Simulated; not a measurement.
**Fault energy of cubic GaN on sliding a {111} shuffle plane along <110>**

Cell of 6 layers at fixed height, atoms free along the normal alone. Materials are held in the type named, stable or not.

Method: PBE (plane waves to 420 eV, PAW). Scalar-relativistic, without spin–orbit coupling; PBE gaps are too small against experiment.

| slide (a/2<110>) | γ (mJ/m²) |
|---|---|
| 0.1 | 162 |
| 0.2 | 635 |
| 0.3 | 1339 |
| 0.4 | ? |

Q: Complete the blanks.

A: 
- 0.4, γ (mJ/m²): 2025
